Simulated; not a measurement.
By hand: energy of one form of BN over another

Subject: the energy of one form of BN over another. The value is E(A) − E(B), in meV per atom.

A: BN (NiAs type, P6₃/mmc), 4 atoms in the cell, with B on the Ni sites; this too is a hypothetical structure built by hand, not one of the known forms of BN (layered hexagonal, zinc blende, wurtzite). Conventional cell: a = b = 2.5001 Å, c = 4.0223 Å, α = β = 90.00°, γ = 120.00°.

B: BN (rock salt, Fm-3m), 2 atoms in the cell; this is a structure built by hand that this text hasn't matched to a measured one.
```xyz
2
Lattice="0.0000 1.7517 1.7517 1.7517 0.0000 1.7517 1.7517 1.7517 0.0000" Properties=species:S:1:pos:R:3 pbc="T T T"
B      0.0000     0.0000     0.0000
N      1.7517     1.7517     1.7517
```

Method: PAW, neutral cells at 0 K with nuclei at rest, on structures from PBE. The program runs with its default PAW set. Other levels take these structures. The lattices are those relaxed with PBE, so at other levels the solids can be strained, which adds to the spread. Neither level's energies include a dispersion term.

Total energies of the cells in eV, at zero smearing width. They compare only within one column; the weights balance every element.

```json
[
 {"cell": "A: BN (NiAs type)", "atoms": "4", "weight": "+1", "PBE": "-1077.49175", "PBEsol": "-1060.84451"},
 {"cell": "B: BN (rock salt)", "atoms": "2", "weight": "−2", "PBE": "-538.77108", "PBEsol": "-530.46500"}
]
```

PBE: (-1077.49175) − 2 × (-538.77108) = 0.050 eV; dividing by 4 atoms gives 13 meV/atom.

PBEsol: (-1060.84451) − 2 × (-530.46500) = 0.085 eV; dividing by 4 atoms gives 21 meV/atom.

What follows from the PBE value: Against the thermal energy at 300 K, k_BT = 25.9 meV, the difference of 12.6 meV per atom is 0.49 k_BT. To turn the order at 1000 K, where k_BT = 86.2 meV, the higher one would need 0.15 k_B per atom more entropy.
